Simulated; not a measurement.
Band offsets of ZnS less BeTe at a (001) junction, both in the zinc blende type on the lattice of BeTe, plain interfaces, from a 6/6 superlattice relaxed at PBE. Every level ran on that geometry; hybrids on coarser meshes.

Levels used, each named beside its values: PBE (plane waves to 420 eV, PAW); r2SCAN (plane waves to 500 eV, PAW); HSE06 (plane waves to 420 eV, PAW). Geometries and values that name no level are of the first. Scalar-relativistic, without spin–orbit coupling; with elements this heavy it can move edges by tenths of an eV. Its k-point mesh 6×6×1, Fermi–Dirac width 0.01 eV. HSE06 ran on meshes of its own (5×5×4, 4×4×1); its edges and gaps are taken over the mesh and over extra points off it, mostly where PBE has its edges.

```
level                     valence offset (eV)  conduction offset (eV)  alignment
------------------------  -------------------  ----------------------  ---------
PBE                                     -0.80                   -1.13    type II
r2SCAN                                  -0.89                   -1.03    type II
HSE06 edges, PBE line-up                    …                       …          …
HSE06                                       …                       …          –
```

Complete the blanks.


- HSE06 edges, PBE line-up, valence offset (eV): -1.07
- HSE06 edges, PBE line-up, conduction offset (eV): -0.88
- HSE06 edges, PBE line-up, alignment: type II
- HSE06, valence offset (eV): -1.12
- HSE06, conduction offset (eV): -0.93

Against the last row, PBE's valence offset differs by +0.32 eV and its conduction offset by -0.20 eV (PBE less that row).
